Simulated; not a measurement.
**Element substitutions in hypothetical P6/mmm Rb3As**

Take Rb3As (space group P6/mmm, No. 191; a = 6.186 Å, c = 6.768 Å; a hypothetical phase, not in the database extracts checked) as the base.

Each row replaces one element on all its sites; cell and atoms are relaxed within P6/mmm. The Rb3Fe cell is not fully relaxed: a compressive stress of about 0.2 GPa is left along c, so in so soft a solid its volume and c/a ratio are rough and somewhat too low, and whether c/a lies below 1 is open.

All numbers come from Kohn–Sham DFT with the PBEsol functional, run with PAW and 420 eV plane waves, spin-orbit coupling left out.

```json
[
 {"change": "base", "volume per atom": "56.07 Å³", "c/a ratio": "1.094"},
 {"change": "As → N", "volume per atom": "38.44 Å³", "c/a ratio": "1.014"},
 {"change": "Rb → H", "volume per atom": "9.25 Å³", "c/a ratio": "1.058"},
 {"change": "As → Fe", "volume per atom": "64.84 Å³", "c/a ratio": "0.993"}
]
```

The magnetic state is the one reached from the starting moments; the real material's order can differ, and small cells can't hold many antiferromagnetic ones. Whether these cells are dynamically stable was not tested. As relaxed here, Rb3N, AsH3 and Rb3Fe are hypothetical phases, not in the database extracts checked. Spin-polarised in the final run: Rb3N and Rb3Fe; the other runs are not.
